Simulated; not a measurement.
The starting structures come from a database of crystals and need not be the phases stable at ambient conditions.

```
CELL_PARAMETERS angstrom
      4.00239     0.00000     0.00000
      0.00000     6.57780     0.00000
      2.00120     0.00000     3.46617
ATOMIC_POSITIONS crystal
  Al 0.33333 0.99932 0.33333
  Al 0.66667 0.49932 0.66667
  As 0.33333 0.62468 0.33333
  As 0.66667 0.12468 0.66667
```

Space group of this cell: P6_3mc, wurtzite. The cell is taken as given.

The current runs along the normal of the first two printed vectors, the (100) plane. All runs by the program, plane waves and PAW, without spin-orbit coupling; the base is PBEsol.

```csv
run,mean pressure (GPa),gap (eV),mid-gap κ (1/Å)
base,0.1,1.65,0.117
all lengths scaled by 0.98,5.1,1.62,0.137
all lengths scaled by 1.02,-3.7,(withheld),(withheld)
lda in place of pbesol,-1.7,1.63,0.111
"lengths across the current scaled by 0.98, ions clamped",3.3,(withheld),(withheld)
"lengths across the current scaled by 1.02, ions clamped",-2.5,1.51,0.100
"lengths along the current scaled by 0.97, ions clamped",2.5,(withheld),(withheld)
"lengths along the current scaled by 1.03, ions clamped",-1.9,1.44,0.115
```

Task: Complete the blanks.

Result: 
- all lengths scaled by 1.02, gap (eV): 1.48
- all lengths scaled by 1.02, mid-gap κ (1/Å): 0.094
- lengths across the current scaled by 0.98, ions clamped, gap (eV): 1.50
- lengths across the current scaled by 0.98, ions clamped, mid-gap κ (1/Å): 0.133
- lengths along the current scaled by 0.97, ions clamped, gap (eV): 1.43
- lengths along the current scaled by 0.97, ions clamped, mid-gap κ (1/Å): 0.120
